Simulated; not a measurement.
The parent structure is PbSe in the rock salt structure (space group Fm-3m, No. 225; a = 6.102 Å). Axes: x, y, z lie along the cube axes.

Now apply this change: uniaxial strain ε_zz = +3.00 %, all other strain components held at zero; the atoms relax in the strained cell.

Computed with PBEsol, spin-orbit coupling left out.

Task: Give the band edges at the high-symmetry points of the new zone, measured from its valence-band maximum.

Result: 
```tsv
point	valence edge (eV)	conduction edge (eV)
Γ	-1.62	4.21
X	-2.99	3.63
P	-0.88	1.76
N	0.00	0.24
M	-3.09	3.74
S	-2.16	3.25
S₀	-2.16	3.25
R	-0.75	1.98
G	-0.75	1.98
```

The gap is 0.24 eV, direct at N.

Spin-orbit coupling, missing from the scalar runs, can matter with Pb. No phonon test of stability was made. A zero or small gap of PbSe can be the functional's error rather than a property of the material. Labels are those of the standard path for the cell's own space group.
